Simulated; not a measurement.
Start from P in the black-P type structure (space group Cmce, No. 64; a = 3.302 Å, b = 10.691 Å, c = 4.467 Å). Axes: x, y, z lie along a, b, c of the conventional cell.

All numbers come from r2SCAN+rVV10 (PAW, spin-orbit coupling left out).

One change was made to it. Results:

| quantity | base | after |
|---|---|---|
| energy relative to the base (free energy F) | 0 meV/atom | +1.7 meV/atom |
| band gap (uncertain: the edges found look like a band crossing or inverted bands) | under 0.05 eV | zero |
| pressure | 0.0 GPa | 0.5 GPa |
| largest internal atomic displacement | – | 0.022 Å |

Problem. What was done to the base? (Uniaxial strain holds the other cell strains at zero; biaxial strain lets the cell relax along the plane normal. The atoms relax in each case.)
A. uniaxial strain ε_yy = −2.24 %
B. tensor shear ε_yz = +0.69 %
C. isotropic strain −0.32 %
D. biaxial strain +0.48 %, plane normal [001]
E. biaxial strain −3.48 %, plane normal [001]

Solution. A, uniaxial strain ε_yy = −2.24 %. For comparison, the pressure in the other runs: biaxial strain −3.48 %, plane normal [001] gives 3.3 GPa; biaxial strain +0.48 %, plane normal [001] gives -0.4 GPa; tensor shear ε_yz = +0.69 % gives 0.01 GPa; isotropic strain −0.32 % gives 0.44 GPa.

Relaxations can't break the symmetry they start with, and stability was not tested. A zero or small gap at this level can be the functional's error rather than a property of the material.
